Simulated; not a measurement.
The reference is Sb$_{2}$Te$_{3}$ in the Bi2Te3 type structure (space group R-3m, No. 166; a = 4.210 Å, c = 29.190 Å (hexagonal axes)).

Perturbation: a free-standing slab of 1 layer (5 atoms, 5 a layer) is cut normal to the stacking axis, with 15 Å of vacuum and the in-plane cell relaxed.

Levels (PAW): PBEsol-D3(BJ) (420 eV, spin-orbit coupling left out); r2SCAN (500 eV, spin-orbit coupling left out); HSE06 (420 eV, no SOC).

At the geometry relaxed with PBEsol-D3(BJ), these levels gave the following band gaps, in shuffled order: (a) 0.74 eV, (b) 1.14 eV, (c) 0.92 eV.

Problem. Match each gap to its level.

Solution. (a) PBEsol-D3(BJ); (b) HSE06; (c) r2SCAN.

Single points use the geometry relaxed with PBEsol-D3(BJ). HSE06 was sampled on its mesh, a few special points and the semilocal edge points, so its gap is an upper bound. Spin-orbit coupling, missing from the scalar runs, can matter with Sb and Te. Stability against distortions was not tested. The final runs are not spin-polarised.
